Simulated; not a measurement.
A 65-atom cell of Be interstitial in zinc-blende GaSb, charge 0, off equilibrium (a step of a relaxation). Calculation: PBE, PAW (plane waves to 420 eV). 2×2×2 shifted k-points, no spin polarisation. The relaxation began from host sites, with small random moves. Other starts of this defect can end lower.

```
65
Lattice="12.425 0.000 0.000 0.000 0.000 -12.425 0.000 12.425 0.000" Properties=species:S:1:pos:R:3 pbc="T T T"
Ga    -0.017     0.018    -0.007
Ga    -0.029     3.105    -3.116
Ga     3.099     3.118    -0.027
Ga     3.165    -0.016    -3.132
Sb     1.484     4.704    -1.586
Sb     1.611     1.576    -4.660
Sb     4.544     1.505    -1.563
Sb     4.663     4.667    -4.669
Ga    -0.040     6.229     0.031
Ga    -0.020     9.330    -3.115
Ga     3.146     9.295     0.028
Ga     3.140     6.220    -3.142
Sb     1.644    10.901    -1.548
Sb     1.532     7.771    -4.649
Sb     4.666     7.762    -1.544
Sb     4.717    10.818    -4.707
Ga    -0.021    -0.018    -6.201
Ga    -0.039     3.124    -9.308
Ga     3.140     3.140    -6.223
Ga     3.140    -0.031    -9.294
Sb     1.549     4.667    -7.783
Sb     1.542     1.513   -10.905
Sb     4.670     1.549    -7.768
Sb     4.650     4.644   -10.872
Ga    -0.004     6.231    -6.238
Ga    -0.017     9.322    -9.299
Ga     3.108     9.292    -6.232
Ga     3.121     6.206    -9.307
Sb     1.560    10.880    -7.758
Sb     1.560     7.767   -10.843
Sb     4.661     7.756    -7.766
Sb     4.671    10.879   -10.877
Ga     6.201    -0.021     0.005
Ga     6.181     3.108    -3.118
Ga     9.296     3.129     0.029
Ga     9.324    -0.009    -3.120
Sb     7.748     4.663    -1.561
Sb     7.770     1.569    -4.639
Sb    10.870     1.546    -1.450
Sb    10.844     4.707    -4.674
Ga     6.214     6.211     0.011
Ga     6.242     9.306    -3.088
Ga     9.321     9.301     0.006
Ga     9.285     6.231    -3.106
Sb     7.797    10.880    -1.535
Sb     7.762     7.776    -4.671
Sb    10.867     7.748    -1.573
Sb    10.849    10.845    -4.675
Ga     6.249     0.013    -6.232
Ga     6.213     3.114    -9.312
Ga     9.302     3.104    -6.219
Ga     9.314     0.003    -9.294
Sb     7.781     4.656    -7.774
Sb     7.762     1.537   -10.858
Sb    10.884     1.552    -7.757
Sb    10.840     4.673   -10.857
Ga     6.221     6.205    -6.222
Ga     6.220     9.305    -9.314
Ga     9.313     9.304    -6.228
Ga     9.306     6.216    -9.301
Sb     7.765    10.857    -7.782
Sb     7.771     7.755   -10.880
Sb    10.873     7.757    -7.768
Sb    10.843    10.884   -10.855
Be     1.619     1.511    -1.590
```

Question: Which atoms (counted from 1) feel the largest forces, and how much energy is released by the end of this relaxation?

Answer: 
| atom | Fx | Fy | Fz | size (eV/Å) |
|---|---|---|---|---|
| Sb7 | 0.89 | 0.41 | 0.17 | 0.99 |
| Sb39 | -0.13 | 0.18 | -0.84 | 0.87 |
| Ga4 | -0.12 | -0.43 | -0.61 | 0.76 |
| Sb13 | -0.61 | -0.15 | -0.03 | 0.63 |
| Ga1 | 0.23 | -0.52 | 0.15 | 0.59 |
| Sb22 | 0.13 | 0.33 | 0.34 | 0.49 |
Relaxation lowers the energy by 0.54 eV.
